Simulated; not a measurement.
For GeS2 (I-42d, No. 122; start mp-7582), LDA (plane waves, PAW) gives:

* **lattice parameter a**: 5.371 Å
* **c axis length**: 9.158 Å

Task: What does PBE-D3(BJ) (plane waves, PAW) give for the same quantities?

Result: 
- lattice constant a: 5.457 Å (grows by 1.6 %)
- lattice parameter c: 9.282 Å (rises by 1.4 %)

Changes are worked out from the printed values.

Unless a cell is named, each level is at its own relaxed cell (LDA 22.01, PBE-D3(BJ) 23.03 Å³/atom).

Caveats: the relaxation could not lower the start's symmetry, so the cell can be a saddle point above a distorted one (LDA, PBE-D3(BJ)). The program's density-functional and Hartree–Fock values are scalar-relativistic unless marked +SOC, with PAW data made under PBE.

A start named mp-… is a Materials Project structure, which can be a computed phase never made.
